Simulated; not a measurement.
**Ca, response to strain**

Take Ca in the fcc (Cu type) structure (space group Fm-3m, No. 225; a = 5.527 Å; relaxed with 0.1 eV smearing) as the base.

Strains are applied to the cell and any free atomic positions relax.

Method: PBE, PAW, 420 eV (spin-orbit coupling left out).

Notes on the quantities. energy relative to the base: free energy F.

```csv
change,volume per atom,energy relative to the base,pressure
base,42.20 Å³,0 meV/atom,0.0 GPa
isotropic strain −3.00 %,38.51 Å³,+20 meV/atom,1.9 GPa
isotropic strain −2.00 %,39.72 Å³,(withheld),1.2 GPa
isotropic strain −1.50 %,40.33 Å³,+4.9 meV/atom,0.9 GPa
isotropic strain −1.00 %,40.94 Å³,+2.2 meV/atom,(withheld)
isotropic strain −0.50 %,41.57 Å³,+0.6 meV/atom,0.3 GPa
isotropic strain +0.50 %,42.83 Å³,+0.5 meV/atom,(withheld)
isotropic strain +1.00 %,43.48 Å³,+2.0 meV/atom,-0.5 GPa
isotropic strain +1.50 %,44.13 Å³,+4.4 meV/atom,-0.7 GPa
isotropic strain +2.50 %,45.44 Å³,(withheld),-1.1 GPa
```

Fill in the withheld entries from the trend.


- isotropic strain −2.00 %, energy relative to the base: +8.8 meV/atom
- isotropic strain −1.00 %, pressure: 0.6 GPa
- isotropic strain +0.50 %, pressure: -0.2 GPa
- isotropic strain +2.50 %, energy relative to the base: +12 meV/atom

Stability against distortions was not tested.
